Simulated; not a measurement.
Consider the energy of configuration A over configuration B. The value is E(A) − E(B).

Cell A: a supercell of 72 sites of SiC (4H, P6₃mc) with O off the lattice sites (1 C at 1.41 Å and 1 Si at 1.60 Å); spin state with PBE: run without spin, k-point mesh 3×3×2.
```
CELL_PARAMETERS angstrom
      9.28236     0.00000     0.00000
     -4.64118     8.03876     0.00000
      0.00000     0.00000    10.12934
ATOMIC_POSITIONS crystal
  Si 0.22346 0.11097 0.93726
  Si 0.11294 0.22387 0.43880
  Si 0.99833 0.99908 0.68885
  Si 0.00688 0.00840 0.18202
  C  0.22082 0.10748 0.75030
  C  0.11484 0.22697 0.25062
  C  0.00400 0.00592 0.50177
  C  0.00284 0.00233 0.99702
  Si 0.22223 0.44396 0.93938
  Si 0.11036 0.55602 0.43886
  Si 0.99934 0.33270 0.68860
  Si 0.00096 0.33553 0.18881
  C  0.22138 0.44228 0.75109
  C  0.11190 0.55756 0.25109
  C  0.99982 0.33363 0.50084
  C  0.99983 0.33350 0.00135
  Si 0.22119 0.77642 0.93956
  Si 0.10631 0.88635 0.43720
  Si 0.99779 0.66461 0.68940
  Si 0.99814 0.66631 0.18981
  C  0.22021 0.77461 0.75132
  C  0.10918 0.88977 0.24933
  C  0.99517 0.66384 0.50191
  C  0.99874 0.66591 0.00210
  Si 0.55347 0.11047 0.93696
  Si 0.44072 0.21498 0.43922
  Si 0.33097 0.99596 0.68786
  Si 0.33251 0.99940 0.18874
  C  0.55272 0.10690 0.75000
  C  0.44379 0.22135 0.25118
  C  0.32914 0.99270 0.50037
  C  0.33254 0.99905 0.00136
  Si 0.55550 0.44457 0.94228
  Si 0.42944 0.53701 0.44263
  Si 0.33099 0.32888 0.69073
  Si 0.33598 0.33584 0.18928
  C  0.55232 0.43825 0.75491
  C  0.44542 0.55612 0.25455
  C  0.32575 0.32113 0.50415
  C  0.33314 0.33288 0.00218
  Si 0.55564 0.77766 0.94010
  Si 0.44490 0.88594 0.43706
  Si 0.33257 0.66463 0.68960
  Si 0.33451 0.66683 0.18991
  C  0.55493 0.77590 0.75140
  C  0.44636 0.89003 0.24928
  C  0.33314 0.66392 0.50202
  C  0.33323 0.66596 0.00224
  Si 0.88896 0.11186 0.93744
  Si 0.77691 0.22173 0.43850
  Si 0.66653 0.99801 0.68889
  Si 0.66742 0.00786 0.18191
  C  0.88834 0.11081 0.74989
  C  0.77836 0.22598 0.25045
  C  0.66686 0.00180 0.50135
  C  0.66549 0.00198 0.99697
  Si 0.88781 0.44386 0.93923
  Si 0.77201 0.53517 0.44212
  Si 0.66403 0.32840 0.69050
  Si 0.66592 0.33449 0.18863
  C  0.88696 0.44231 0.75100
  C  0.77645 0.55353 0.25349
  C  0.66164 0.31896 0.50395
  C  0.66571 0.33217 0.00168
  Si 0.88839 0.77798 0.93997
  Si 0.80288 0.93780 0.42064
  Si 0.66312 0.65974 0.69612
  Si 0.67166 0.67550 0.19840
  C  0.88743 0.77656 0.75111
  C  0.78925 0.91232 0.23568
  C  0.63947 0.61329 0.51605
  C  0.66715 0.66787 0.00560
  O  0.71482 0.73903 0.41909
```

Cell B: a supercell of 72 sites of SiC (4H, P6₃mc) with O off the lattice sites (3 Si at 1.80 Å); spin state with PBE: net moment 1.7 μB a cell, k-point mesh 3×3×2.
```
CELL_PARAMETERS angstrom
      9.28236     0.00000     0.00000
     -4.64118     8.03876     0.00000
      0.00000     0.00000    10.12934
ATOMIC_POSITIONS crystal
  Si 0.22191 0.11026 0.93740
  Si 0.10723 0.22027 0.43668
  Si 0.00010 0.99989 0.68710
  Si 0.00003 0.99995 0.18711
  C  0.22155 0.10959 0.75033
  C  0.11059 0.22195 0.24908
  C  0.00028 0.99971 0.49961
  C  0.99992 0.00007 0.99999
  Si 0.22191 0.44496 0.93740
  Si 0.11156 0.55645 0.43693
  Si 0.00010 0.33351 0.68710
  Si 0.00003 0.33339 0.18711
  C  0.22155 0.44527 0.75033
  C  0.11116 0.55565 0.24867
  C  0.00028 0.33388 0.49961
  C  0.99992 0.33315 0.99999
  Si 0.22222 0.77777 0.93463
  Si 0.11156 0.88842 0.43693
  Si 0.00011 0.66671 0.68625
  Si 0.00318 0.66825 0.18530
  C  0.22222 0.77777 0.74773
  C  0.11116 0.88882 0.24867
  C  0.99936 0.66633 0.49914
  C  0.00138 0.66735 0.99857
  Si 0.55503 0.11026 0.93740
  Si 0.44745 0.22822 0.43662
  Si 0.33328 0.99987 0.68625
  Si 0.33174 0.99681 0.18530
  C  0.55472 0.10959 0.75033
  C  0.44150 0.21631 0.24430
  C  0.33366 0.00063 0.49914
  C  0.33264 0.99860 0.99857
  Si 0.55556 0.44443 0.93749
  Si 0.44745 0.55254 0.43662
  Si 0.33082 0.33207 0.69072
  Si 0.33308 0.33320 0.18620
  C  0.55556 0.44443 0.74929
  C  0.44150 0.55849 0.24430
  C  0.31761 0.32546 0.50819
  C  0.33264 0.33297 0.99890
  Si 0.55503 0.77808 0.93740
  Si 0.44354 0.88842 0.43693
  Si 0.33328 0.66671 0.68625
  Si 0.33174 0.66825 0.18530
  C  0.55472 0.77844 0.75033
  C  0.44434 0.88882 0.24867
  C  0.33366 0.66633 0.49914
  C  0.33264 0.66735 0.99857
  Si 0.88889 0.11110 0.93707
  Si 0.77972 0.22027 0.43668
  Si 0.66648 0.99989 0.68710
  Si 0.66660 0.99995 0.18711
  C  0.88889 0.11110 0.74886
  C  0.77804 0.22195 0.24908
  C  0.66611 0.99971 0.49961
  C  0.66684 0.00007 0.99999
  Si 0.88973 0.44496 0.93740
  Si 0.77177 0.55254 0.43662
  Si 0.66792 0.33207 0.69072
  Si 0.66679 0.33320 0.18620
  C  0.89040 0.44527 0.75033
  C  0.78367 0.55849 0.24430
  C  0.67453 0.32546 0.50819
  C  0.66701 0.33297 0.99890
  Si 0.88973 0.77808 0.93740
  Si 0.77972 0.89275 0.43668
  Si 0.66792 0.66916 0.69072
  Si 0.66679 0.66690 0.18620
  C  0.89040 0.77844 0.75033
  C  0.77804 0.88940 0.24908
  C  0.67453 0.68237 0.50819
  C  0.66701 0.66735 0.99890
  O  0.55556 0.44443 0.39215
```

All numbers come from an electronic-structure code, plane waves with PAW, the program's default PAW set, cutoff 420 eV, 500 eV for r2SCAN. The structures are at rest with PBE, within the held lattices; other levels are single points on them. HSE06 runs on coarser k-point meshes, mended by the PBE difference between the two meshes. Some cells are metallic or hold partly filled levels, where a hybrid on a coarse mesh is less sure. Neutral cells; Fermi-Dirac smearing of at most 0.05 eV in the solids, energies taken to zero width. The lattices are those relaxed with PBE, so at other levels the solids can be strained, which adds to the spread. Larger cells are relaxed from a start prepared with the learned potential CHGNet, on a coarser mesh till forces fall under 0.03 eV/Å, which some starts already meet. A dispersion term (D3(BJ), or D4 for r2SCAN) was computed beside these levels and is taken off wherever the name lacks it. No zero-point or thermal terms. Cells are local rest points, mostly with their start's symmetry. Spin states are those reached from the starting moments, not proven ground states. Values are for these cell sizes. The state moves with the level: B has a net moment of 1.9 μB with r2SCAN and 1.7 μB with PBE. The state moves with the level: B has a net moment of 2.0 μB with HSE06 and 1.7 μB with PBE.

Task: Give the value at the level r2SCAN.

Result: -2.91 eV for A less B, so A lies lower.

Task: List the value at the remaining levels and say how far they part.

Result: 
```
Method  value (eV)  less r2SCAN
------  ----------  -----------
HSE06        -3.61        -0.70
```

The levels shown span 0.70 eV, from HSE06 (-3.61) to r2SCAN (-2.91).
